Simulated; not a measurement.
The reference is MgSe in the rock salt structure (space group Fm-3m, No. 225; a = 5.472 Å).

Method: r2SCAN, PAW, 500 eV (spin-orbit coupling left out).

Base values:

| Property | Result |
|---|---|
| Hole mass | 0.20, 0.79, 0.79 mₑ (at Γ) |
| Electron mass | 0.48 mₑ along k, 0.25 mₑ across (at X) |

Now apply this change: a hydrostatic pressure of 15 GPa.

Problem. How does this affect the hole mass?

Solution. The hole mass (degenerate bands, along [100]) goes from 0.20, 0.79, 0.79 mₑ (at Γ) to 0.22, 0.66, 0.66 mₑ (at Γ).

Problem. Estimate the effect on the electron mass.

Solution. The electron mass goes from 0.48 mₑ along k, 0.25 mₑ across (at X) to 0.51 mₑ along k, 0.25 mₑ across (at X).

The levels and masses belong to the bands next to the band gap. Load acts through the strain it causes; cell and atoms are relaxed under it. Masses are band curvatures over ±0.01 Å⁻¹ around the edge. Along k means along the line from Γ to the band edge. No phonon test of stability was made. Competing high-pressure phases were not computed.
